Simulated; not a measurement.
## Hypothetical CsCl type MoP: pressure series

Start from MoP in the CsCl type structure (space group Pm-3m, No. 221; a hypothetical phase, not in the database extracts checked).

```
MoP
1.0
    3.00329     0.00000     0.00000
    0.00000     3.00329     0.00000
    0.00000     0.00000     3.00329
Mo P
1 1
Cartesian
  0.00000   0.00000   0.00000
  1.50165   1.50165   1.50165
```

Cell and atoms are relaxed at each pressure.

Method: Kohn–Sham DFT with the PBE functional, run with PAW and 420 eV plane waves, spin-orbit coupling left out.

```tsv
change	shortest interatomic distance	density
base	2.601 Å	7.78 g/cm³
pressure −2 GPa	2.609 Å	7.71 g/cm³
pressure −1 GPa	2.605 Å	7.75 g/cm³
pressure 0.3 GPa	2.600 Å	7.79 g/cm³
pressure 0.7 GPa	2.598 Å	7.80 g/cm³
pressure 1.5 GPa	2.595 Å	7.83 g/cm³
pressure 3 GPa	2.590 Å	7.88 g/cm³
pressure 5 GPa	[?]	[?]
pressure 7.5 GPa	2.575 Å	8.02 g/cm³
pressure 10 GPa	2.567 Å	8.09 g/cm³
```

Task: Complete the table.

Result: 
- pressure 5 GPa, shortest interatomic distance: 2.583 Å
- pressure 5 GPa, density: 7.94 g/cm³

Load acts through the strain it causes; cell and atoms are relaxed under it. No phonon test of stability was made. No other phases were tried under pressure. The final runs are not spin-polarised. An odd electron count without spin: MoP. MoP has a high density of states at the Fermi level and may be magnetic at this level.
